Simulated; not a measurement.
Consider this model of molten Hf20Al20O70. The frame is taken from the liquid, at a set temperature of 3300 K (mean kinetic temperature of the stretch 3325 K), run with the CHGNet potential and a short-range wall. O atoms were pushed apart under 1.9 Å during the dynamics, to hinder bonds among them. The volume is set by the preparation, not predicted. It is a model cell: composition and starting density were chosen by hand, and all elements were melted together. The stretch lasted under a few ps.

```
CELL_PARAMETERS angstrom
     10.89151     0.00000     0.00000
      0.00000    10.89151     0.00000
      0.00000     0.00000    10.89151
ATOMIC_POSITIONS crystal
  Hf 0.59242 0.88862 0.00292
  Hf 0.24230 0.63953 0.00750
  Hf 0.24824 0.26719 0.90609
  Hf 0.86127 0.91783 0.58843
  Hf 0.38687 0.79351 0.53643
  Hf 0.47357 0.13775 0.10292
  Hf 0.23940 0.51909 0.47895
  Hf 0.99903 0.05935 0.34346
  Hf 0.69920 0.18352 0.25173
  Hf 0.49597 0.43431 0.13003
  Hf 0.94515 0.51073 0.97409
  Hf 0.22496 0.26419 0.25059
  Hf 0.67943 0.41858 0.76143
  Hf 0.30620 0.49660 0.72798
  Hf 0.69577 0.10832 0.76293
  Hf 0.49243 0.72224 0.25386
  Hf 0.96977 0.23743 0.61327
  Hf 0.93671 0.41315 0.34556
  Hf 0.96063 0.71622 0.43239
  Hf 0.56206 0.07776 0.48999
  Al 0.36006 0.95710 0.75135
  Al 0.17430 0.86942 0.61460
  Al 0.70613 0.65841 0.04573
  Al 0.01200 0.75434 0.83720
  Al 0.03341 0.20142 0.04701
  Al 0.68336 0.69502 0.45318
  Al 0.78222 0.89832 0.28890
  Al 0.86765 0.94163 0.98732
  Al 0.39762 0.75768 0.85515
  Al 0.00254 0.74960 0.14413
  Al 0.41197 0.28432 0.53364
  Al 0.57147 0.49733 0.40586
  Al 0.69174 0.73034 0.76529
  Al 0.06644 0.04850 0.82401
  Al 0.54451 0.55715 0.60928
  Al 0.23857 0.14292 0.51638
  Al 0.24799 0.71791 0.28377
  Al 0.22613 0.92560 0.09564
  Al 0.80272 0.33089 0.06286
  Al 0.98618 0.54488 0.65624
  O  0.22944 0.02416 0.86815
  O  0.13581 0.21009 0.59074
  O  0.94852 0.32184 0.00854
  O  0.51875 0.45165 0.73288
  O  0.93554 0.23689 0.41326
  O  0.73859 0.04178 0.59500
  O  0.32027 0.31345 0.71760
  O  0.69411 0.77808 0.29402
  O  0.32537 0.60035 0.34457
  O  0.50051 0.11966 0.67395
  O  0.39008 0.31306 0.24789
  O  0.62975 0.24204 0.41664
  O  0.87480 0.64655 0.06177
  O  0.61900 0.28580 0.88536
  O  0.66177 0.32701 0.13688
  O  0.47166 0.40947 0.50575
  O  0.50970 0.86745 0.16351
  O  0.09928 0.19667 0.81535
  O  0.07318 0.63553 0.93237
  O  0.52582 0.67997 0.44071
  O  0.10491 0.63379 0.17575
  O  0.61912 0.05686 0.02901
  O  0.93345 0.09161 0.95994
  O  0.31886 0.80587 0.71430
  O  0.91462 0.77957 0.29166
  O  0.07850 0.88713 0.72586
  O  0.34848 0.82508 0.35663
  O  0.12115 0.88123 0.19436
  O  0.40220 0.14644 0.46185
  O  0.26434 0.33132 0.49079
  O  0.75715 0.77632 0.58764
  O  0.91021 0.41938 0.55173
  O  0.30861 0.53448 0.15473
  O  0.16874 0.54130 0.63293
  O  0.38605 0.59910 0.59156
  O  0.03336 0.89976 0.49447
  O  0.61195 0.70748 0.89841
  O  0.55006 0.71435 0.69517
  O  0.84096 0.59560 0.44264
  O  0.24838 0.81029 0.93288
  O  0.84649 0.69973 0.75512
  O  0.55070 0.62316 0.10701
  O  0.75545 0.83822 0.08856
  O  0.61652 0.48585 0.26705
  O  0.25620 0.98531 0.55564
  O  0.75377 0.49289 0.93817
  O  0.83806 0.36372 0.22241
  O  0.31909 0.75278 0.15721
  O  0.80057 0.04805 0.20410
  O  0.51804 0.91424 0.50067
  O  0.16723 0.23813 0.05618
  O  0.41261 0.30043 0.01950
  O  0.02496 0.70598 0.61428
  O  0.45043 0.89305 0.89113
  O  0.38448 0.58459 0.86808
  O  0.09333 0.38572 0.26398
  O  0.21558 0.44736 0.92265
  O  0.98000 0.47214 0.79646
  O  0.21135 0.73450 0.47998
  O  0.32585 0.04778 0.17804
  O  0.67619 0.52055 0.54280
  O  0.51393 0.13611 0.26790
  O  0.04544 0.54614 0.42726
  O  0.74170 0.93794 0.83178
  O  0.80984 0.96402 0.41501
  O  0.98745 0.83767 0.97178
  O  0.17670 0.11995 0.35257
  O  0.75579 0.28252 0.66249
  O  0.04359 0.08144 0.17958
  O  0.92173 0.07994 0.71833
```

The numbers are results of PBE, scalar-relativistic without spin-orbit coupling (plane waves to 420 eV, PAW), not measurements. Sampling: the zone centre alone; Fermi-Dirac width 0.1 eV; no spin polarisation.

### Question
What static pressure (without the ions' kinetic part) does the frame have on this sampling and cutoff?

### Answer
10.87 GPa

### Question
What forces act on the atoms?

### Answer

```
atom     Fx     Fy     Fz
----  -----  -----  -----
Hf1    0.78  -1.92   1.57
Hf2    0.39  -4.31   4.20
Hf3    2.30   2.39  -4.57
Hf4    2.80   0.57   2.64
Hf5    1.78  -2.20  -4.67
Hf6   -4.09   0.19  -0.02
Hf7   -0.99  -0.11  -6.14
Hf8    1.13   0.01   0.05
Hf9   -2.25   3.73   3.68
Hf10  -4.02   0.88   0.44
Hf11   2.54  -1.28  -3.85
Hf12  -0.66  -0.48  -0.91
Hf13   4.33  -4.37   3.49
Hf14   2.44  -3.39   5.09
Hf15  -0.26   3.14  -0.83
Hf16  -1.90   0.82   0.40
Hf17  -3.47   2.73   0.71
Hf18   2.86   2.40   7.36
Hf19   6.97  -4.90   7.60
Hf20   2.20   1.31   1.01
Al21  -0.95   4.51   2.71
Al22  -3.50  -3.95  -4.56
Al23   0.28  -0.45  -1.30
Al24  -0.63   0.19  -2.99
Al25  -7.69  -6.75   0.31
Al26   5.02   1.09   0.75
Al27   0.65  -1.19  -6.65
Al28  -1.72   0.65  -0.06
Al29  -0.40  -5.43  -1.41
Al30  -0.26   1.23  -0.06
Al31  -2.19  -2.08   2.94
Al32  -1.13  -3.36   3.20
Al33   1.19   1.98  -1.63
Al34  -0.89  -2.07  -1.10
Al35  -4.80   2.21   3.14
Al36   3.17  -2.72  -5.13
Al37  -4.78   1.28   2.04
Al38   4.18   0.24  -0.55
Al39  -3.25   1.23  -0.45
Al40   0.11   0.21  -2.52
O41    1.92   0.50  -0.61
O42   -4.52   0.23   2.80
O43   -1.42   2.28  -0.20
O44   -2.20   1.36  -0.88
O45    0.42  -3.56   0.40
O46   -3.80   2.24   1.16
O47    0.49   0.15   0.56
O48   -4.46  -3.92   2.90
O49    2.50  -2.61   1.24
O50    1.59  -1.51   0.91
O51    1.83   1.65  -0.41
O52    2.54  -1.07  -0.53
O53   -1.43   1.10   2.24
O54    2.76  -0.77  -2.10
O55   -2.76  -3.10  -2.09
O56    4.39   7.13  -2.36
O57    1.70   2.58  -2.65
O58    0.00   3.98   0.93
O59   -0.20   0.87  -1.36
O60    1.17  -2.20  -0.03
O61    0.26   0.69  -0.18
O62    0.50   2.22  -0.57
O63    0.45  -1.73   0.04
O64   -0.74   1.01  -0.91
O65   -1.28   4.75  -9.09
O66   -3.81   1.46   6.30
O67    2.64   1.11  -0.13
O68   -3.15  -2.77   1.20
O69   -2.64   0.16   0.71
O70   -0.66   0.66  -2.54
O71   -2.00  -0.30  -2.77
O72    2.49  -1.05   2.36
O73    3.10  -2.34  -3.58
O74   -3.76  -0.26   3.59
O75   -1.27  -0.06   0.28
O76   -1.51   2.49  -1.17
O77    1.47   0.83   3.99
O78   -0.72  -0.63  -1.86
O79   -3.81   0.72  -2.25
O80    0.46  -1.23   1.56
O81    2.39  -0.66   3.58
O82    1.60  -0.43  -1.47
O83    0.76   0.98  -1.93
O84   -0.26   0.83  -1.04
O85    2.33   0.12   2.22
O86    0.63  -0.63   1.44
O87   -1.59  -1.87  -4.46
O88    1.27   1.58  -5.59
O89    1.19  -1.79   0.36
O90    0.13  -2.04   0.25
O91    6.97   1.63   3.94
O92    0.09  -1.29  -0.75
O93   -1.57  -1.12   1.94
O94    0.78   4.39  -2.07
O95   -0.66   4.56   1.49
O96    0.66  -0.99  -0.43
O97   -0.17  -1.08  -1.35
O98   -1.33  -0.32   0.47
O99   -1.06   0.58   2.17
O100  -0.87  -0.08  -3.93
O101  -0.27   0.53  -1.06
O102   4.12  -1.70   0.17
O103   3.35   1.37  -0.77
O104   0.03  -0.22   1.48
O105   2.22   2.41   3.39
O106  -0.57   1.46   0.95
O107  -0.44   0.11   3.22
O108  -0.35  -1.64   2.04
O109  -1.33   2.83  -2.17
O110   0.12  -0.55  -0.92
```
(forces in eV/Å)
